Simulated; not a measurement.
The (111)B surface of zinc-blende InP, from a spin-polarised start (in the relaxation 3 In–In bonds formed), P-terminated, 2x2 P vacancy (bottom of the slab: 3 H on 4 bottom sites)

Calculation: PBE (plane waves to 420 eV, PAW).

Slab: 34 atoms, 13.0 Å thick at the start with caps and adatoms (thin: gaps and levels are the slab's own); k 3x3x1, smearing 0.025 eV, dipole-corrected; 8 atoms held, the rest relaxed; held to the start's symmetry, so lower structures may exist; spin-polarised from one start with parallel moments (other orders not tried), no spin-orbit, no U. The starting moment vanished. It is one candidate, not shown to be the stable structure of the face.

- gap of the slab on its k-mesh: 0.44 eV
- highest filled level below the top vacuum level: 5.91 eV
- energy released by relaxation: 1.75 eV
- magnetic moment of the cell: 0.00 μB
- cost: very roughly 30 core-minutes
